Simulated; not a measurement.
Consider a (001) superlattice of 6 double layers of InP and 6 of CdS (both in the zinc blende type), in-plane lattice that of InP; at each interface one plane holds the two cations half and half, in a 1x2 pattern; the cell holds Cd12In12P12S12 (CdS held in this type, which need not be the stable form).

Method: PBE (plane waves to 420 eV, PAW). No spin–orbit coupling; PBE gaps are too small against experiment. Its k-point mesh 6×3×1, Fermi–Dirac width 0.01 eV.

**Question.** Predict its period and gap.

**Answer.** 
- period: 35.50 Å
- in-plane lattice vector: 4.215 Å
- strain of bulk CdS held on this lattice, in plane and along the normal: +0.59 %, then -0.80 %
- PBE gap of the superlattice over the mesh and listed points off it: 0.09 eV
